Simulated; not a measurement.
A structure of BN 3C with extrinsic stacking, 10 layers off equilibrium:

```
CELL_PARAMETERS angstrom
      2.56305     0.00000     0.00000
     -1.28153     2.21967     0.00000
      0.00000     0.00000    20.92722
ATOMIC_POSITIONS crystal
  B  0.00000 0.00000 0.00000
  N  0.00000 0.00000 0.07500
  B  0.33333 0.66667 0.10000
  N  0.33333 0.66667 0.17500
  B  0.66667 0.33334 0.20000
  N  0.66667 0.33334 0.27500
  B  0.00000 0.00000 0.30000
  N  0.00000 0.00000 0.37500
  B  0.33333 0.66667 0.40000
  N  0.33333 0.66667 0.47500
  B  0.66667 0.33334 0.50000
  N  0.66667 0.33334 0.57500
  B  0.00000 0.00000 0.60000
  N  0.00000 0.00000 0.67500
  B  0.33333 0.66667 0.70000
  N  0.33333 0.66667 0.77500
  B  0.66667 0.33334 0.80000
  N  0.66667 0.33334 0.87500
  B  0.33333 0.66667 0.90000
  N  0.33333 0.66667 0.97500
```

Computed with PBE (plane waves to 420 eV, PAW). No spin–orbit coupling. Its k-point mesh 9×9×2, Fermi–Dirac width 0.01 eV.

**Question.** What forces act on the atoms (eV/Å, in the order given), and what is the pressure?

**Answer.** 
```
atom     Fx     Fy      Fz
----  -----  -----  ------
B1    0.000  0.000  -0.096
N2    0.000  0.000   0.169
B3    0.000  0.000   0.138
N4    0.000  0.000  -0.011
B5    0.000  0.000   0.001
N6    0.000  0.000   0.005
B7    0.000  0.000  -0.005
N8    0.000  0.000   0.006
B9    0.000  0.000  -0.006
N10   0.000  0.000   0.006
B11   0.000  0.000  -0.006
N12   0.000  0.000   0.006
B13   0.000  0.000  -0.006
N14   0.000  0.000   0.009
B15   0.000  0.000  -0.017
N16   0.000  0.000  -0.185
B17   0.000  0.000  -0.104
N18   0.000  0.000   0.173
B19   0.000  0.000   0.127
N20   0.000  0.000  -0.203
```

Pressure: 0.17 GPa.
